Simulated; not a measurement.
A geometry from early in the relaxation of the (20-21) surface of hcp Y in its 1x1 cell, outermost plane spacing 0.25 Å in the ideal cut.

```yaml
crystal:
  lattice:
    - [3.65768, 0.00000, 0.00000]
    - [-1.82884, 11.78542, 0.00000]
    - [0.00000, 0.00000, 27.00000]
  atoms:
    - { symbol: Y, position: [0.54594, 0.09189, 0.29754] }
    - { symbol: Y, position: [0.91793, 0.83587, 0.30695] }
    - { symbol: Y, position: [0.77788, 0.55577, 0.35404] }
    - { symbol: Y, position: [0.14987, 0.29975, 0.36345] }
    - { symbol: Y, position: [0.00982, 0.01965, 0.41054] }
    - { symbol: Y, position: [0.38181, 0.76363, 0.41996] }
    - { symbol: Y, position: [0.24176, 0.48353, 0.46704] }
    - { symbol: Y, position: [0.61375, 0.22751, 0.47646] }
    - { symbol: Y, position: [0.47370, 0.94741, 0.52354] }
    - { symbol: Y, position: [0.84569, 0.69139, 0.53296] }
    - { symbol: Y, position: [0.70564, 0.41129, 0.58004] }
    - { symbol: Y, position: [0.07763, 0.15527, 0.58946] }
    - { symbol: Y, position: [0.93758, 0.87517, 0.63655] }
    - { symbol: Y, position: [0.30957, 0.61915, 0.64596] }
    - { symbol: Y, position: [0.16952, 0.33905, 0.69305] }
    - { symbol: Y, position: [0.54151, 0.08303, 0.70246] }
```

Model: 16-atom slab, 10.9 Å thick at the start, 10x4x1 mesh, Fermi-Dirac 0.1 eV, dipole correction, one frame; held to the part of the start's symmetry that mesh and held atoms allow; no spin, no spin-orbit, no U.

Question: Which of the free atoms feel forces over three tenths of the largest with PBE, and what are they?

Answer: 

```
atom  Fx (eV/Å)     Fy     Fz
----  ---------  -----  -----
Y4         0.00  -0.23   0.32
Y5         0.00   0.08  -0.39
Y12        0.00  -0.08   0.39
Y13        0.00   0.23  -0.32
Y2         0.00   0.27   0.26
Y15        0.00  -0.27  -0.26
Y6         0.00  -0.10  -0.34
Y11        0.00   0.10   0.34
Y1         0.00  -0.15   0.26
Y16        0.00   0.15  -0.26
Y7         0.00  -0.02  -0.27
Y10        0.00   0.02   0.27
Y8         0.00   0.07  -0.22
Y9         0.00  -0.07   0.22
Y3         0.00   0.08   0.19
Y14        0.00  -0.08  -0.19
```
